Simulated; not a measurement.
W vacancy + Os on the W site in bcc W

Computed with PBE, PAW (plane waves to 420 eV). Set-up: 54-site cell; 4×4×4 shifted k-points; start: the W site; W 2.76 Å away; no spin–orbit coupling; finite-size errors of tenths of an eV; the relaxation kept the symmetry of the starting site; relaxed from one start, so a lower configuration may exist.

Neighbours after relaxation, in Å: of the emptied site: W 2.72, W 2.72, W 2.72, W 2.73, W 2.73, W 2.73, W 2.73, Os 2.77 (the shell may go on); of the Os atom: W 2.73, W 2.74, W 2.74, W 2.74, W 2.75, W 2.75, W 2.75.

Formation energies E_f are those of the neutral cell. Chemical conditions: host crystal and elements as references (Δμ(W) = 0.00 eV, Δμ(Os) = 0.00 eV; Os taken from its element, since no compound that bounds it was computed at this level; only phases computed here count, gases as isolated molecules at 0 K). Reference phases: Os: hcp Os, W: bcc W.

The name describes the start; the neighbours show where the atoms ended.

```
charge         moment (μB)  point group  largest move off a lattice site (Å)  E_f, host crystal and elements as references (eV)
------  ------------------  -----------  -----------------------------------  -------------------------------------------------
0       not spin-polarised          C3v                                 0.04                                               3.46
```

Point groups are those of the whole cell at tolerances of 0.03 and 0.1 Å ("near" where only the looser one holds); none is given for unsettled states.

All states together cost around 80 core-minutes (rough).
